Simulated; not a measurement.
The reference is CsSnI3 in the cubic perovskite structure (space group Pm-3m, No. 221; a = 6.271 Å). Axes: x, y, z lie along the cube axes.

The values are results of an electronic-structure code, PBE, PAW, cutoff 420 eV, spin-orbit coupling left out, not measurements.

For the base:

Band gap: 0.45 eV
Pressure: 1.1 kbar
Hole mass: 0.048 mₑ (at R)

One thing is altered: tensor shear ε_xy = +1.67 % (engineering shear γ = 0.0334); the atoms relax in the strained cell.

Question: What happens to the energy relative to the base, band gap, pressure and hole mass?

Answer: The energy goes up by 0.8 meV/atom; the band gap decreases by 0.03 eV, from 0.45 eV to 0.42 eV; the pressure (mean of the normal stresses, compression positive) is still 1.1 kbar; the hole mass stays 0.048 mₑ (at R).

Spin-orbit coupling, missing from the scalar runs, can matter with I. Masses are band curvatures over ±0.01 Å⁻¹ around the edge. No phonon test of stability was made. Many cubic perovskites are stable only at high temperature; tilts and polar distortions were not tested.
